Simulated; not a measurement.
Terminations of the (100) surface of silicon (Si plane on top), measured from the surface '2x1 monohydride'. Atoms come from or go to: Al: fcc Al, Br: ½ Br2(g), F: ½ F2(g), H: ½ H2(g), I: ½ I2(g), Si: silicon. ΔE is the energy of forming the row's surface from that one (negative: more stable at these reservoirs); the vacuum level's shift is aligned on the shared bottom. No zero-point or thermal terms. These are constructed structures in small cells; real faces may alloy, dewet or reconstruct in larger ones, and not all known structures of the face are among them. Slabs of about 11 Å, Fermi-Dirac smearing of 0.025 eV. Bottom of the slabs: dihydride, held. Relaxed from the named starts with such symmetry as they have, on meshes of like density; energies extrapolated to zero smearing; spin only where a row says so; no spin-orbit coupling, no U. Brackets mark spin-polarised runs, whose order is one that fits the cell. Where a second, spin-polarised start was run, the lower counts. A dash marks a value that is undefined for that row (no clear gap, or no work function of a gapped slab) or was not read reliably on its mesh.

The numbers are results of PBE (plane waves to 420 eV, PAW), not measurements.

```
surface                                           atoms added per 1x1  ΔE per 1x1 (eV)  slab gap (eV)  shift of the vacuum level (eV)
------------------------------------------------  -------------------  ---------------  -------------  ------------------------------
top plane replaced by Al dimers, 2x1               +1 Al, -1 H, -1 Si       (withheld)              –                           -1.05
2x1 dimers with I on every atom                            -1 H, +1 I            -0.57              –                            0.42
p(2x2) alternately buckled dimers                                -1 H             0.93           0.26                            0.30
2x1 dimers with Br on every atom                          +1 Br, -1 H       (withheld)              –                            0.79
1x1 with two F on every atom (started symmetric)           +2 F, -1 H            -4.94              –                            2.83
```

Task: What belongs in the gaps?

Result: 
- top plane replaced by Al dimers, 2x1, ΔE per 1x1 (eV): 1.15
- 2x1 dimers with Br on every atom, ΔE per 1x1 (eV): -1.14
